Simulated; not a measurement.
(CsSnBr3)7/(CsGeI3)3 cubic perovskite (001) superlattice on CsSnBr3 (CsSnBr3 and CsGeI3 held in this type, which need not be the stable form; untilted, as the cell's symmetry holds it, where a distortion can lie lower; ending in P4mm with a mean c/a of 1.01, so no longer cubic), space group P4mm.

```yaml
crystal:
  lattice:
    - [5.89000, 0.00000, 0.00000]
    - [0.00000, 5.89000, 0.00000]
    - [0.00000, 0.00000, 59.38099]
  atoms:
    - { symbol: Cs, position: [0.00000, 0.00000, 0.00144] }
    - { symbol: Br, position: [0.50000, 0.50000, 0.99899] }
    - { symbol: Sn, position: [0.50000, 0.50000, 0.04847] }
    - { symbol: Br, position: [0.50000, 0.00000, 0.04929] }
    - { symbol: Br, position: [0.00000, 0.50000, 0.04929] }
    - { symbol: Cs, position: [0.00000, 0.00000, 0.09844] }
    - { symbol: Br, position: [0.50000, 0.50000, 0.09809] }
    - { symbol: Sn, position: [0.50000, 0.50000, 0.14768] }
    - { symbol: Br, position: [0.50000, 0.00000, 0.14778] }
    - { symbol: Br, position: [0.00000, 0.50000, 0.14778] }
    - { symbol: Cs, position: [0.00000, 0.00000, 0.19737] }
    - { symbol: Br, position: [0.50000, 0.50000, 0.19728] }
    - { symbol: Sn, position: [0.50000, 0.50000, 0.24691] }
    - { symbol: Br, position: [0.50000, 0.00000, 0.24690] }
    - { symbol: Br, position: [0.00000, 0.50000, 0.24690] }
    - { symbol: Cs, position: [0.00000, 0.00000, 0.29658] }
    - { symbol: Br, position: [0.50000, 0.50000, 0.29651] }
    - { symbol: Sn, position: [0.50000, 0.50000, 0.34614] }
    - { symbol: Br, position: [0.50000, 0.00000, 0.34610] }
    - { symbol: Br, position: [0.00000, 0.50000, 0.34610] }
    - { symbol: Cs, position: [0.00000, 0.00000, 0.39589] }
    - { symbol: Br, position: [0.50000, 0.50000, 0.39575] }
    - { symbol: Sn, position: [0.50000, 0.50000, 0.44534] }
    - { symbol: Br, position: [0.50000, 0.00000, 0.44528] }
    - { symbol: Br, position: [0.00000, 0.50000, 0.44528] }
    - { symbol: Cs, position: [0.00000, 0.00000, 0.49544] }
    - { symbol: Br, position: [0.50000, 0.50000, 0.49502] }
    - { symbol: Sn, position: [0.50000, 0.50000, 0.54442] }
    - { symbol: Br, position: [0.50000, 0.00000, 0.54426] }
    - { symbol: Br, position: [0.00000, 0.50000, 0.54426] }
    - { symbol: Cs, position: [0.00000, 0.00000, 0.59528] }
    - { symbol: Br, position: [0.50000, 0.50000, 0.59430] }
    - { symbol: Sn, position: [0.50000, 0.50000, 0.64336] }
    - { symbol: Br, position: [0.50000, 0.00000, 0.64263] }
    - { symbol: Br, position: [0.00000, 0.50000, 0.64263] }
    - { symbol: Cs, position: [0.00000, 0.00000, 0.69525] }
    - { symbol: I, position: [0.50000, 0.50000, 0.69687] }
    - { symbol: Ge, position: [0.50000, 0.50000, 0.74797] }
    - { symbol: I, position: [0.50000, 0.00000, 0.74734] }
    - { symbol: I, position: [0.00000, 0.50000, 0.74734] }
    - { symbol: Cs, position: [0.00000, 0.00000, 0.79844] }
    - { symbol: I, position: [0.50000, 0.50000, 0.79870] }
    - { symbol: Ge, position: [0.50000, 0.50000, 0.84976] }
    - { symbol: I, position: [0.50000, 0.00000, 0.84961] }
    - { symbol: I, position: [0.00000, 0.50000, 0.84961] }
    - { symbol: Cs, position: [0.00000, 0.00000, 0.90016] }
    - { symbol: I, position: [0.50000, 0.50000, 0.90052] }
    - { symbol: Ge, position: [0.50000, 0.50000, 0.95180] }
    - { symbol: I, position: [0.50000, 0.00000, 0.95199] }
    - { symbol: I, position: [0.00000, 0.50000, 0.95199] }
```

All values below come from PBE (plane waves to 420 eV, PAW). Scalar-relativistic, without spin–orbit coupling; with elements this heavy it can move edges by tenths of an eV. Its k-point mesh 5×5×1, Fermi–Dirac width 0.01 eV.

Task: List the levels next to the gap at Γ of this cell's own (folded) zone, from the top of the valence band (the table ends after a fixed count of bands, which can cut a degenerate set).

Result: 
```json
[
 {"band": "v4", "E − E_v (eV)": "-1.767"},
 {"band": "v3", "E − E_v (eV)": "-1.767"},
 {"band": "v2", "E − E_v (eV)": "-1.753"},
 {"band": "v1", "E − E_v (eV)": "-1.634"},
 {"band": "c1", "E − E_v (eV)": "1.289"},
 {"band": "c2", "E − E_v (eV)": "1.851"},
 {"band": "c3", "E − E_v (eV)": "1.874"},
 {"band": "c4", "E − E_v (eV)": "2.525"}
]
```
